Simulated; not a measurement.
Cu3Au with two functionals, isotropic strain +0.98 %

The parent structure is Cu3Au in the Cu3Au type structure (space group Pm-3m, No. 221; a = 3.781 Å; relaxed with 0.1 eV smearing).

(Cell as relaxed with PBE.)

Levels (PAW): PBE (420 eV, no spin-orbit coupling); r2SCAN (500 eV, no SOC).

Each level relaxes its own structure.

| base | PBE | r2SCAN |
|---|---|---|
| volume per atom | 13.51 Å³ | 13.02 Å³ |
| lattice parameter a | 3.781 Å | 3.735 Å |
| band gap | zero | zero |

Modification: an isotropic linear strain of +0.98 %, atoms relaxed at fixed cell.

```json
[
 {"quantity": "pressure", "PBE": "-3.8 GPa", "r2SCAN": "(withheld)"},
 {"quantity": "energy relative to the base (free energy F)", "PBE": "+4.9 meV/atom", "r2SCAN": "(withheld)"},
 {"quantity": "band gap", "PBE": "zero", "r2SCAN": "(withheld)"}
]
```

Problem. Predict the r2SCAN column.

Solution. 
- pressure, r2SCAN: -4.4 GPa
- energy relative to the base (free energy F), r2SCAN: +5.4 meV/atom
- band gap, r2SCAN: zero

PBE's pressure lies 0.53 GPa above r2SCAN's; PBE's energy relative to the base lies 0.5 meV/atom below r2SCAN's; the two agree on the band gap. Neither level is exact; r2SCAN is the comparison here, not a measurement.

Whether these cells are dynamically stable was not tested. The final runs are not spin-polarised.
